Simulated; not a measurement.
Step by step: formation energy of the neutral 2 K_La + 2 La_K in KLaTi2O6 (P4/mmm)

This concerns the formation energy of the neutral 2 K_La + 2 La_K in KLaTi2O6 (P4/mmm). Reaction: 4 KLaTi2O6 (P4/mmm) → cell A.

A: a supercell of 40 sites of KLaTi2O6 (P4/mmm) with two times La on a K site (12 O at 2.78 Å); two times K on a La site (12 O at 2.78 Å); the closest two of these centres are 3.9 Å apart, the farthest 6.8 Å; the host is a structure built by hand that this text hasn't matched to a measured one; spin state with PBE: run without spin.

The program with PAW potentials; structures come from PBE relaxations, nuclei static, no net charge. The program runs with its default PAW set. Larger cells are relaxed from a start prepared with the learned potential CHGNet, on a coarser mesh till forces fall under 0.03 eV/Å, which some starts already meet. A dispersion term (D3(BJ), or D4 for r2SCAN) was computed beside these levels and is taken off wherever the name lacks it. Spin-orbit coupling is left out. The cell is small for its defects, so this is an ordered compound on the host's lattice rather than an isolated defect. Cell A has symmetry I4/mmm and got no random move, so less symmetric positions, which may lie lower, weren't tried.

Total energies of the cells in eV, at zero smearing width. They compare only within one column; the weights balance every element.

```
cell                         atoms  weight           PBE
---------------------------  -----  ------  ------------
A: KLaTi2O6:2 K_La + 2 La_K     40      +1  -64827.57617
KLaTi2O6 (P4/mmm)               40      −1  -64829.72208
```

PBE: (-64827.57617) − (-64829.72208) = 2.146 eV.
